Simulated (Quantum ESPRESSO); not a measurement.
**Quantum ESPRESSO run on TaN (Fm-3m, 2 atoms in the cell): self-consistent single point**

Computed with PBE, GBRV 1.5 ultrasoft (PBE) pseudopotentials (plane waves; Quantum ESPRESSO 7.5).

This input was run:

```fortran
&control
    calculation = 'scf',
    outdir = './work',
    pseudo_dir = './',
    tprnfor = .true.,
    tstress = .true.,
/
&system
    ibrav = 2,
    celldm(1) = 8.44535235,
    nat = 2,
    ntyp = 2,
    ecutwfc = 40,
    ecutrho = 320,
    occupations = 'smearing',
    smearing = 'gauss',
    degauss = 0.0073499,
/
&electrons
    conv_thr = 1.0d-10,
    mixing_beta = 0.5,
/
ATOMIC_SPECIES
Ta   180.9479  ta_pbe_v1.uspp.F.UPF
N     14.0070  n_pbe_v1.2.uspp.F.UPF
ATOMIC_POSITIONS alat
Ta   -0.50000000    0.50000000    0.50000000
N     0.00000000    0.00000000    0.00000000
K_POINTS automatic
9 9 9  0 0 0
```

Output, abridged:

```
     G-vector sticks info
     --------------------
     sticks:   dense  smooth     PW     G-vecs:    dense   smooth      PW
     Sum         769     385    121                14361     5065     941

     bravais-lattice index     =            2
     lattice parameter (alat)  =       8.4454  a.u.
     unit-cell volume          =     150.5890 (a.u.)^3
     number of atoms/cell      =            2
     number of atomic types    =            2
     number of electrons       =        18.00
     number of Kohn-Sham states=           13
     kinetic-energy cutoff     =      40.0000  Ry
     charge density cutoff     =     320.0000  Ry
     scf convergence threshold =      1.0E-10
     mixing beta               =       0.5000
     number of iterations used =            8  plain     mixing
     Exchange-correlation= SLA  PW   PBE  PBE
                           (   1   4   3   4   0   0   0)

     crystal axes: (cart. coord. in units of alat)
               a(1) = (  -0.500000   0.000000   0.500000 )
               a(2) = (   0.000000   0.500000   0.500000 )
               a(3) = (  -0.500000   0.500000   0.000000 )

     reciprocal axes: (cart. coord. in units 2 pi/alat)
               b(1) = ( -1.000000 -1.000000  1.000000 )
               b(2) = (  1.000000  1.000000  1.000000 )
               b(3) = ( -1.000000  1.000000 -1.000000 )

     ./ta_pbe_v1.uspp.F.UPF
     Pseudo is Ultrasoft + core correction, Zval = 13.0
     Using radial grid of  921 points,  7 beta functions with:
     Q(r) pseudized with  6 coefficients,  rinner =    1.300   1.300   1.300
                                                       1.300   1.300   1.300
                                                       1.300

     ./n_pbe_v1.2.uspp.F.UPF
     Pseudo is Ultrasoft + core correction, Zval =  5.0
     Using radial grid of  729 points,  4 beta functions with:
     Q(r) pseudized with  8 coefficients,  rinner =    0.900   0.900   0.900

     atomic species   valence    mass     pseudopotential
     Ta               13.00   180.94790     Ta( 1.00)
     N                 5.00    14.00700     N ( 1.00)

     48 Sym. Ops., with inversion, found

   Cartesian axes

     site n.     atom                  positions (alat units)
         1        Ta     tau(   1) = (  -0.5000000   0.5000000   0.5000000  )
         2        N      tau(   2) = (   0.0000000   0.0000000   0.0000000  )

     number of k points=    35  Gaussian smearing, width (Ry)=  0.0073
                       cart. coord. in units 2pi/alat
        k(    1) = (   0.0000000   0.0000000   0.0000000), wk =   0.0027435
        k(    2) = (  -0.1111111   0.1111111  -0.1111111), wk =   0.0219479
        k(    3) = (  -0.2222222   0.2222222  -0.2222222), wk =   0.0219479
   [... 32 lines left out ...]

     Dense  grid:    14361 G-vectors     FFT dimensions: (  36,  36,  36)

     Smooth grid:     5065 G-vectors     FFT dimensions: (  25,  25,  25)

     Initial potential from superposition of free atoms

     starting charge      17.9989, renormalised to      18.0000

     negative rho (up, down):  9.394E-02 0.000E+00

     Self-consistent Calculation

     iteration #  1     ecut=    40.00 Ry     beta= 0.50
     Davidson diagonalization with overlap
     ethr =  1.00E-02,  avg # of iterations =  2.0

     negative rho (up, down):  9.555E-02 0.000E+00

     total energy              =    -161.95054902 Ry
     estimated scf accuracy    <       0.49385565 Ry

     iteration #  2     ecut=    40.00 Ry     beta= 0.50
     Davidson diagonalization with overlap
     ethr =  2.74E-03,  avg # of iterations =  2.7

     negative rho (up, down):  9.649E-02 0.000E+00

     total energy              =    -162.09641866 Ry
     estimated scf accuracy    <       0.26630637 Ry

     iteration #  3     ecut=    40.00 Ry     beta= 0.50
     Davidson diagonalization with overlap
     ethr =  1.48E-03,  avg # of iterations =  2.0

     negative rho (up, down):  9.882E-02 0.000E+00

     total energy              =    -162.14252332 Ry
     estimated scf accuracy    <       0.00243503 Ry

   [... 6 blocks of this kind left out ...]

     iteration # 10     ecut=    40.00 Ry     beta= 0.50
     Davidson diagonalization with overlap
     ethr =  3.29E-11,  avg # of iterations =  2.3

     negative rho (up, down):  9.821E-02 0.000E+00

     total energy              =    -162.14300758 Ry
     estimated scf accuracy    <       0.00000001 Ry

     iteration # 11     ecut=    40.00 Ry     beta= 0.50
     Davidson diagonalization with overlap
     ethr =  3.29E-11,  avg # of iterations =  2.1

     negative rho (up, down):  9.821E-02 0.000E+00

     End of self-consistent calculation

          k = 0.0000 0.0000 0.0000 (   645 PWs)   bands (ev):

   -49.0318 -15.2579 -15.2579 -15.2579   2.1428  16.8860  16.8860  16.8860
    18.6235  18.6235  18.6235  20.6558  20.6558

          k =-0.1111 0.1111-0.1111 (   637 PWs)   bands (ev):

   -49.0266 -15.3458 -15.2658 -15.2658   2.4084  15.6336  16.0718  16.0718
    19.0253  19.0253  19.0603  21.6808  21.6808

   [... 33 blocks of this kind left out ...]

     the Fermi energy is    20.4808 ev

!    total energy              =    -162.14300758 Ry
     estimated scf accuracy    <          7.4E-11 Ry
     smearing contrib. (-TS)   =      -0.00038319 Ry
     internal energy E=F+TS    =    -162.14262439 Ry

     The total energy is F=E-TS. E is the sum of the following terms:
     one-electron contribution =      -7.54273063 Ry
     hartree contribution      =      15.20041585 Ry
     xc contribution           =     -47.70611215 Ry
     ewald contribution        =    -122.09419746 Ry

     convergence has been achieved in  11 iterations

     negative rho (up, down):  9.821E-02 0.000E+00

     Forces acting on atoms (cartesian axes, Ry/au):

     atom    1 type  1   force =     0.00000000    0.00000000    0.00000000
     atom    2 type  2   force =     0.00000000    0.00000000    0.00000000

     Total force =     0.000000     Total SCF correction =     0.000000

     negative rho (up, down):  9.821E-02 0.000E+00
          total   stress  (Ry/bohr**3)                   (kbar)     P=     -123.05
  -0.00083646   0.00000000  -0.00000000         -123.05        0.00       -0.00
   0.00000000  -0.00083646  -0.00000000            0.00     -123.05       -0.00
  -0.00000000   0.00000000  -0.00083646           -0.00        0.00     -123.05

   JOB DONE.
```

The run converged in 11 iterations.

The starting cell comes from a database of computed structures (which also holds hypothetical and non-ambient phases and stackings), without a prior relaxation at this level. Its lattice was rescaled by a random factor within 2.5 % of one. Spin polarisation is off. With a pressure of about -12 GPa the cell is away from its equilibrium volume at this level.
